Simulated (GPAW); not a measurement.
Density of states of LiI (Fm-3m, 2 atoms in the cell).

```xyz
2
Lattice="0.0000 2.9815 2.9815 2.9815 0.0000 2.9815 2.9815 2.9815 0.0000" Properties=species:S:1:pos:R:3 pbc="T T T"
Li     0.0000     0.0000     0.0000
I      2.9815     2.9815     2.9815
```

Level of theory: PBE, GPAW PAW datasets PBE (gpaw-data 1.0.1) (plane waves; GPAW).

SCF settings: mode = pw; ecut = 600 eV; xc = PBE; kpts = 10 10 10; mesh shift (steps) = 0.5 0.5 0.5; occupations.name = methfessel-paxton; occupations.width = 0.05 eV; occupations.order = 0; nbands = -4; convergence.density = 1e-05 e/electron; convergence.bands = -2; symmetry.symmorphic = false; symmetry.tolerance = 0.0005; maxiter = 150. Keys of the DOS step: dos_kpts = 10 10 10; dos_width = 0.1 eV.

The starting cell comes from a database of computed structures (which also holds hypothetical and non-ambient phases and stackings), without a prior relaxation at this level. Its lattice was rescaled by a random factor within 2.5 % of one. Spin-orbit coupling is off.

Total DOS (both spins), as means of the tabulated values in each energy bin; the zero is the program's Fermi level or highest filled level, and the curve is cut to this window:

```
E (eV) | states/eV/cell
    -7.75 |  0.00
    -7.25 |  0.00
    -6.75 |  0.00
    -6.25 |  0.00
    -5.75 |  0.00
    -5.25 | ### 0.22
    -4.75 | ############################ 2.37
    -4.25 | ############### 1.25
    -3.75 | ################## 1.50
    -3.25 | ############################ 2.40
    -2.75 | ############################## 2.54
    -2.25 | #################### 1.72
    -1.75 |  0.02
    -1.25 |  0.00
    -0.75 |  0.00
    -0.25 |  0.00
     0.25 |  0.00
     0.75 |  0.00
     1.25 |  0.00
     1.75 |  0.00
     2.25 | # 0.09
     2.75 | ########## 0.85
     3.25 | ###################### 1.88
     3.75 | #################### 1.66
     4.25 | ##################### 1.77
     4.75 | ####################### 1.98
     5.25 | ####################### 1.93
```

The gap on the SCF mesh is 4.42 eV.
